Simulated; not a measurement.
Starting structure for N on the 1x1 (10-10) surface of wurtzite ZnO (cut with top plane O + Zn), one in a 2x1 cell, started at the site 'top O'.

```
CELL_PARAMETERS angstrom
      6.55898     0.00000     0.00000
      0.00000     5.29379     0.00000
      0.00000     0.00000    28.50000
ATOMIC_POSITIONS crystal
  O  0.25000 0.37743 0.33452
  O  0.75000 0.37743 0.33452
  Zn 0.25000 0.03125 0.34633
  Zn 0.75000 0.03125 0.34633
  O  0.00000 0.87215 0.36753
  O  0.50000 0.87215 0.36753
  Zn 0.00000 0.49479 0.36289
  Zn 0.50000 0.49479 0.36289
  O  0.00000 0.37176 0.43285
  O  0.50000 0.37176 0.43285
  Zn 0.00000 0.99599 0.43628
  Zn 0.50000 0.99599 0.43628
  O  0.25000 0.87015 0.46746
  O  0.75000 0.87015 0.46746
  Zn 0.25000 0.49048 0.46515
  Zn 0.75000 0.49048 0.46515
  O  0.25000 0.37015 0.53254
  O  0.75000 0.37015 0.53254
  Zn 0.25000 0.99048 0.53485
  Zn 0.75000 0.99048 0.53485
  O  0.00000 0.87176 0.56715
  O  0.50000 0.87176 0.56715
  Zn 0.00000 0.49599 0.56372
  Zn 0.50000 0.49599 0.56372
  O  0.00000 0.37215 0.63247
  O  0.50000 0.37215 0.63247
  Zn 0.00000 0.99479 0.63711
  Zn 0.50000 0.99479 0.63711
  O  0.25000 0.87743 0.66548
  O  0.75000 0.87743 0.66548
  Zn 0.25000 0.53125 0.65367
  Zn 0.75000 0.53125 0.65367
  N  0.25000 0.87743 0.71461
```

These are PBE (plane waves to 420 eV, PAW) values and carry that method's errors.

Slab: 33 atoms, 9.4 Å thick at the start under the adsorbate (thin: gaps and levels are the slab's own); k 3x4x1, smearing 0.01 eV, dipole-corrected; 16 atoms held, the rest relaxed; start symmetry kept, larger cells not searched; spin-polarised, no spin-orbit, no U, no dispersion correction. Held atoms (counted from 1): 1, 2, 3, 4, 5, 6, 7, 8, 9, 10, 11, 12, 13, 14, 15, 16.

Which atoms move most when this structure relaxes, how far, and what energy is gained?

the energy falls by 1.65 eV; the adsorbate broke or entered a bond of the host. At the end it is bonded to O + Zn. In PBE it is, or lies within 0.03 eV of, the lowest of the starts that converged. Moves over a fifth of the largest (Å, atoms counted from 1):

| atom | Δx | Δy | Δz |
|---|---|---|---|
| Zn31 | 0.00 | -0.38 | 0.47 |
| N33 | 0.00 | -0.53 | -0.24 |
| O29 | 0.00 | 0.45 | 0.19 |
| Zn27 | -0.10 | 0.03 | -0.10 |
| Zn28 | 0.10 | 0.03 | -0.10 |

Path of the relaxation:

| step | E − E_final (eV) |
|---|---|
| 1 | 1.653 |
| 2 | 1.362 |
| 4 | 0.593 |
| 5 | 0.442 |
| 7 | 0.056 |
| 8 | 0.016 |
| 10 | 0.000 |
| 11 | 0.000 |
